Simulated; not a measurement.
Relaxation of the outer planes of the (110) surface of CoAl in its 1x1 cell (cut with top plane Al + Co, bottom plane Al + Co), outermost plane spacing 2.02 Å in the ideal cut.

Method: PBE (plane waves to 420 eV, PAW).

Model: 8-atom slab, Al4Co4, 6.0 Å thick at the start (thin: gaps and levels are the slab's own), 13x9x1 mesh, Fermi-Dirac 0.1 eV, dipole correction, all atoms relaxed; held to the start's symmetry, so lower structures may exist; no spin (magnetic order not tried), no spin-orbit, no U.

```
plane    atoms  bulk spacing to the next (Å)  relaxed spacing (Å)  change (%)  rumpling (Å)
-----  -------  ----------------------------  -------------------  ----------  ------------
1      Al + Co                         2.017                  [?]         [?]           [?]
```

Question: What belongs in the gaps?

Answer: 
- 1, relaxed spacing (Å): 2.033
- 1, change (%): 0.8
- 1, rumpling (Å): 0.17 (Al outermost)
